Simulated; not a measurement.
## Carrier properties of GaP under load (space group I-4m2)

Input:

```yaml
crystal:
  lattice:
    - [0.00000, 2.80316, 2.48248]
    - [2.80316, 0.00000, 2.48248]
    - [2.80316, 2.80316, 0.00000]
  atoms:
    - { symbol: Ga, position: [0.00000, 0.00000, 0.00000] }
    - { symbol: P, position: [0.25000, 0.25000, 0.25000] }
```

Level of theory: PBE with spin-orbit coupling, rigid bands (plane waves, PAW). Condition of this run: uniaxial stress along [001] of 7 GPa (compression positive) (the target of the relaxation). How the cell was made: cell and atoms relaxed with PBEsol, then loaded as said.

```yaml
band_gap: 0.43 eV
electron conductivity mass (300 K, dilute): 0.24 (x), 0.24 (y), 0.84 (z) mₑ
hole conductivity mass (300 K, dilute): 0.39 (x), 0.39 (y), 0.165 (z) mₑ
effective density of states N_c (300 K): 1.1e19 cm⁻³
effective density of states N_v (300 K): 3.5e18 cm⁻³
density_of_states_mass_electrons: 0.58 mₑ
density_of_states_mass_holes: 0.27 mₑ
Seebeck coefficient, n-type 1e19 cm⁻³, 300 K: -227 μV/K
best n-type power factor at 300 K for τ = 10 fs (best axis; densities from 1e16 to 1e21 cm⁻³ tried, whether or not they can be reached): 7.2 μW/(cm·K²) at 3e19 cm⁻³
Seebeck coefficient, p-type 1e19 cm⁻³, 300 K: 154 μV/K
```

Rigid bands; masses and Seebeck coefficients take one relaxation time τ for all states and one kind of carrier; polarons and phonon drag are left out. Geometry: cell and atoms relaxed with PBEsol.
